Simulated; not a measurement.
The reference is CuF2 in the CdCl2 type structure (space group R-3m, No. 166; a = 3.189 Å, c = 12.338 Å (hexagonal axes); ferromagnetic; a hypothetical phase, not in the database extracts checked; layered, stacked along the Cartesian z axis).

(Cell as relaxed with PBE-D3(BJ).)

Levels (PAW): PBE-D3(BJ) (420 eV, no SOC); r2SCAN+rVV10 (500 eV, without spin-orbit coupling).

Each level relaxes its own structure.

| base | PBE-D3(BJ) | r2SCAN+rVV10 |
|---|---|---|
| volume per atom | 12.07 Å³ | 11.15 Å³ |
| lattice parameter a | 3.189 Å | 3.150 Å |
| band gap | zero | zero |
| largest site moment | 0.73 μB | 0.77 μB |

One thing is altered: the layers are restacked (two layers a cell, second shifted by a/√3 one way, start P-3m1; a/√3 is a third of the long diagonal of a hexagonal layer's cell, and shifts in brackets are in units of the in-plane vectors) and relaxed.

```csv
quantity,PBE-D3(BJ),r2SCAN+rVV10
energy relative to the base (σ→0) (to 0.01 eV only: unlike meshes or grids),+0.01 eV/atom,(withheld)
magnetic state,ferromagnetic,(withheld)
volume per atom,13.00 Å³,(withheld)
```

Task: Given the PBE-D3(BJ) results, estimate those of r2SCAN+rVV10.

Result: 
- energy relative to the base (σ→0) (to 0.01 eV only: unlike meshes or grids), r2SCAN+rVV10: +0.02 eV/atom
- magnetic state, r2SCAN+rVV10: ferromagnetic
- volume per atom, r2SCAN+rVV10: 12.21 Å³

PBE-D3(BJ)'s volume per atom lies 0.782 Å³ above r2SCAN+rVV10's (6.4 %); the two agree on the magnetic state. Neither level is exact; r2SCAN+rVV10 is the comparison here, not a measurement.

Stability against distortions was not tested: the trigonal symmetry kept here forbids the Jahn–Teller distortion usual for Cu²⁺ (d⁹). The zero gap belongs to these undistorted cells; real CuF2 is distorted and insulating. No Hubbard U is applied and only ferromagnetic order is shown; antiferromagnetic orders, within or between layers, are not compared, so it need not be the ground state.
